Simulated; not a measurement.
# By hand: energy of configuration A over configuration B

We look at the energy of configuration A over configuration B. The value is E(A) − E(B). Both cells have the composition of six TiO2 and one H2O.

A: a slab of TiO2 (rutile, P4₂/mnm) cut along (110), 21 atoms, rectangular cell of 2.96 × 6.57 Å (19.5 Å²), symmetry Pmm2 within 0.02 Å, 10.5 Å thick under 16 Å of vacuum, in-plane vectors held at the crystal's; planes from bottom to top: O | Ti2O2 | O × 2 | Ti2O2 | O × 2 | Ti2O2 | O × 2 | H2, its two faces unlike (dipole correction applied); added, foreign or displaced atoms, above the top plane: two times H bound to 1 O at 0.97 Å; spin state with PBE: run without spin.

B: a slab of TiO2 (rutile, P4₂/mnm) cut along (110), 21 atoms, rectangular cell of 2.96 × 6.57 Å (19.5 Å²), symmetry Pm within 0.02 Å, 10.5 Å thick under 16 Å of vacuum, in-plane vectors held at the crystal's; planes from bottom to top: O | Ti2O2 | O × 2 | Ti2O2 | O × 2 | Ti2O2 | O | H2O, its two faces unlike (dipole correction applied); added, foreign or displaced atoms, above the top plane and within the planes: H bound to 1 O at 0.98 Å; H bound to 1 O at 0.96 Å; spin state with PBE: run without spin.

Setting: static, neutral cells (PAW) whose structures rest at the PBE level. The program runs with its default PAW set. Other levels take these structures. The lattices are those relaxed with PBE, so at other levels the solids can be strained, which adds to the spread. Larger cells are relaxed from a start prepared with the learned potential CHGNet, on a coarser mesh till forces fall under 0.03 eV/Å, which some starts already meet. A dispersion term (D3(BJ), or D4 for r2SCAN) was computed beside these levels and is taken off wherever the name lacks it. Cell A has symmetry Pmm2 within 0.02 Å and got no random move, so less symmetric positions, which may lie lower, weren't tried. Cell B has symmetry Pm within 0.02 Å and got no random move, so less symmetric positions, which may lie lower, weren't tried.

Total energies of the cells in eV, at zero smearing width. They compare only within one column; the weights balance every element.

```json
[
 {"cell": "A: TiO2(110) slab with added O and 2 H", "atoms": "21", "weight": "+1", "PBE": "-22429.96592", "r2SCAN+D4": "-22477.66728"},
 {"cell": "B: TiO2(110) slab with added O and 2 H", "atoms": "21", "weight": "−1", "PBE": "-22430.63154", "r2SCAN+D4": "-22478.29058"}
]
```

PBE: (-22429.96592) − (-22430.63154) = 0.666 eV.

r2SCAN+D4: (-22477.66728) − (-22478.29058) = 0.623 eV.
